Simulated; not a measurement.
Terminations of the (510) surface of germanium, measured from the surface '2 pairs of surface atoms bonded, H on every dangling bond'. Atoms come from or go to: Cl: ½ Cl2(g), H: ½ H2(g). ΔE is the energy of forming the row's surface from that one (negative: more stable at these reservoirs); the vacuum level's shift is aligned on the shared bottom. No zero-point or thermal terms. These are constructed structures in small cells; real faces may alloy, dewet or reconstruct in larger ones, and not all known structures of the face are among them. Slabs of about 14 Å with all that they carry, Fermi-Dirac smearing of 0.025 eV. Bottom of the slabs: built like the top, H on every dangling bond, free. Relaxed from the named starts with such symmetry as they have, on meshes of like density; energies extrapolated to zero smearing; no spin-orbit coupling, no U. Spin-polarised runs, if any, are marked in brackets, and their order is one that fits the cell; the others ran without spin. Where a second, spin-polarised start was run, the lower counts. A dash marks a value that is undefined for that row (no clear gap, or no work function of a gapped slab) or was not read reliably on its mesh.

Calculation: PBE (plane waves to 420 eV, PAW).

```json
[
 {"surface": "2 pairs of surface atoms bonded, Cl on every dangling bond", "atoms added per 1x1": "+6 Cl, -6 H", "ΔE per 1x1 (eV)": "(withheld)", "shift of the vacuum level (eV)": "1.57", "work function (eV)": "–"},
 {"surface": "2 pairs of surface atoms bonded, H on every dangling bond", "atoms added per 1x1": "none", "ΔE per 1x1 (eV)": "0.00", "shift of the vacuum level (eV)": "0.00", "work function (eV)": "–"},
 {"surface": "2 pairs of surface atoms bonded, H on 5 of 6 dangling bonds, none on a paired Ge at depth 0.0 Å [spin, 1.0 μB a cell]", "atoms added per 1x1": "-1 H", "ΔE per 1x1 (eV)": "0.71", "shift of the vacuum level (eV)": "0.01", "work function (eV)": "–"},
 {"surface": "2 pairs of surface atoms bonded, Cl on a paired Ge at depth 0.0 Å, H on the other 5 dangling bonds", "atoms added per 1x1": "+1 Cl, -1 H", "ΔE per 1x1 (eV)": "-1.50", "shift of the vacuum level (eV)": "0.53", "work function (eV)": "–"},
 {"surface": "unpaired: 0 pairs of surface atoms bonded, no caps (2 Ge–Ge bonds formed)", "atoms added per 1x1": "-6 H", "ΔE per 1x1 (eV)": "3.01", "shift of the vacuum level (eV)": "0.06", "work function (eV)": "4.70"},
 {"surface": "2 pairs of surface atoms bonded, H on all but both atoms of one pair (paired Ge at depth 0.0 Å) [spin start, no net moment]", "atoms added per 1x1": "-2 H", "ΔE per 1x1 (eV)": "(withheld)", "shift of the vacuum level (eV)": "-0.03", "work function (eV)": "–"},
 {"surface": "2 pairs of surface atoms bonded, H on 5 of 6 dangling bonds, none on a one-bond Ge at depth 1.1 Å [spin, 1.0 μB a cell]", "atoms added per 1x1": "-1 H", "ΔE per 1x1 (eV)": "0.69", "shift of the vacuum level (eV)": "0.03", "work function (eV)": "–"},
 {"surface": "2 pairs of surface atoms bonded, Cl on both atoms of one pair (paired Ge at depth 0.0 Å), H elsewhere", "atoms added per 1x1": "+2 Cl, -2 H", "ΔE per 1x1 (eV)": "-2.93", "shift of the vacuum level (eV)": "0.80", "work function (eV)": "–"},
 {"surface": "2 pairs of surface atoms bonded, Cl on a one-bond Ge at depth 1.1 Å, H on the other 5 dangling bonds", "atoms added per 1x1": "+1 Cl, -1 H", "ΔE per 1x1 (eV)": "-1.52", "shift of the vacuum level (eV)": "0.27", "work function (eV)": "–"},
 {"surface": "unpaired: 0 pairs of surface atoms bonded, H on every dangling bond", "atoms added per 1x1": "+4 H", "ΔE per 1x1 (eV)": "0.17", "shift of the vacuum level (eV)": "0.01", "work function (eV)": "–"},
 {"surface": "2 pairs of surface atoms bonded, Cl on a paired Ge at depth 0.6 Å, H on the other 5 dangling bonds", "atoms added per 1x1": "+1 Cl, -1 H", "ΔE per 1x1 (eV)": "(withheld)", "shift of the vacuum level (eV)": "0.41", "work function (eV)": "–"},
 {"surface": "2 pairs of surface atoms bonded, no caps", "atoms added per 1x1": "-6 H", "ΔE per 1x1 (eV)": "3.01", "shift of the vacuum level (eV)": "0.06", "work function (eV)": "4.68"}
]
```

Problem. Complete the blanks.

Solution. 
- 2 pairs of surface atoms bonded, Cl on every dangling bond, ΔE per 1x1 (eV): -8.30
- 2 pairs of surface atoms bonded, H on all but both atoms of one pair (paired Ge at depth 0.0 Å) [spin start, no net moment], ΔE per 1x1 (eV): 0.99
- 2 pairs of surface atoms bonded, Cl on a paired Ge at depth 0.6 Å, H on the other 5 dangling bonds, ΔE per 1x1 (eV): -1.51
